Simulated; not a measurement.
## The (11-22) surface of wurtzite CdS in its 1x1 cell (cut with top plane 2 Cd, bottom plane 2 S), relaxed from an ideal cut (the real face may reconstruct), with unlike faces, outermost plane spacing 0.44 Å in the ideal cut (in the relaxation 8 Cd–S bonds formed; 4 Cd–S bonds broke; S ended outermost)

Computed with PBE (plane waves to 420 eV, PAW).

Slab: 28 atoms, Cd14S14, 11.2 Å thick at the start; k 4x3x1, smearing 0.025 eV, dipole-corrected; all atoms relaxed; start symmetry kept, larger cells not searched; no spin, no spin-orbit, no U.

| Item | Value |
|---|---|
| surface energy (mean of two unlike faces) | 0.65 J/m² |
| surface energy before relaxation (mean of two unlike faces) | 1.03 J/m² |
| ionisation potential (bulk valence edge below the top vacuum level) | 5.82 eV |
| electron affinity (the ionisation potential less the bulk band gap) | 4.71 eV |
| energy released by relaxation | 2.81 eV |
| cost | roughly 2.4 core-hours |
